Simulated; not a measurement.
Here is the system:

```xyz
10
Lattice="4.9974 0.0000 0.0000 -2.4987 4.3279 0.0000 2.4987 1.4426 4.4836" Properties=species:S:1:pos:R:3 pbc="T T T"
Ga     2.4987     1.4426     2.5411
Ga     2.4987     4.3279     1.9424
Ga     4.9974     2.8853     4.1842
Ga     0.0000     2.8853     0.2994
O      3.2562     2.7547     1.1209
O      1.7412     3.0158     3.3627
O      0.9837     1.4426     1.1209
O      4.0137     4.3279     3.3627
O      0.7575     4.4585     1.1209
O      4.2399     1.3120     3.3627
```

Space group of this cell: R-3c, corundum. The cell is taken as given; by r2SCAN its mean pressure is -1.4 GPa.

Calculation: r2SCAN (plane waves, PAW).

The current runs along the normal of the first two printed vectors; no spin-orbit coupling. Scaled by the factor s: both lengths across the current (ions clamped). Meshes 8×8×8 and 12×12 across the current in all rows.

```json
[
 {"s": "0.98", "mean pressure (GPa)": "9.2", "slowest mid-gap decay constant κ (1/Å)": "0.269"},
 {"s": "1.00", "mean pressure (GPa)": "-1.4", "slowest mid-gap decay constant κ (1/Å)": "0.244"},
 {"s": "1.02", "mean pressure (GPa)": "-10.0", "slowest mid-gap decay constant κ (1/Å)": "?"}
]
```

### Question
Take the slope of the slowest mid-gap decay constant κ against ln s from the two given rows, extrapolate to s = 1.02, and say what the run there gives.

### Answer
Slope = (0.269 − 0.244) / ln 0.98 = -1.24 1/Å. The line gives 0.244 + (-1.24) × ln 1.02 = 0.219 1/Å. The run gives 0.218 1/Å, close to the line: the small difference is comparable to the rounding of the printed values.
